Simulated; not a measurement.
# OH on the 1x1 (001) surface of C54 TiSi2 (cut with top plane 2 Si + Ti), one in a 1x1 cell, started at the site 'top Ti'

Host crystal: C54 TiSi2, a metal or without a clear band gap (PBE).

Computed with r2SCAN, at the PBE geometry and the start's symmetry (plane waves to 500 eV, PAW).

Slab: 14 atoms, 6.4 Å thick at the start under the adsorbate (thin: gaps and levels are the slab's own); k 8x8x1, smearing 0.1 eV, dipole-corrected; single point; no symmetry held, on the structure that PBE left; spin-polarised, no spin-orbit, no U, no dispersion correction. The program's check for a lower electronic state was not made. At the end it is bonded to Ti. In PBE it is, or lies within 0.03 eV of, the lowest of the starts that converged; the order may differ at this level.

```
Property                                                                                                                                                          Result
--------------------------------------------------------------------------------------  --------------------------------------------------------------------------------
adsorption energy against H2O(g) − ½ H2(g) at the same level                                                                                                    -1.38 eV
work function of the top face                                                                                                                                    3.90 eV
change of the work function                                                                                                                                      0.21 eV
change of the step from the bottom to the top vacuum level, against the clean slab                                                                               0.19 eV
height of the binding atom over the mean of the host atoms within 0.3 Å of the top one                                                                        3.828 bohr
magnetic moment of the cell                                                                                                                                      0.60 μB
nearest host atoms of the binding atom                                                                                          Ti at 1.84 Å, Si at 3.37 Å, Si at 3.41 Å
caution                                                                                 the clean host was not checked against rearrangement in a larger or rattled cell
cost                                                                                                                                        very roughly 30 core-minutes
```

The magnetic moment sits mainly on the Ti atom of the slab's bare bottom face, which was held fixed in the PBE relaxation; OH and the Ti it binds to carry almost none.

A negative adsorption energy means that the adsorbate is more stable on the surface than in its reference.
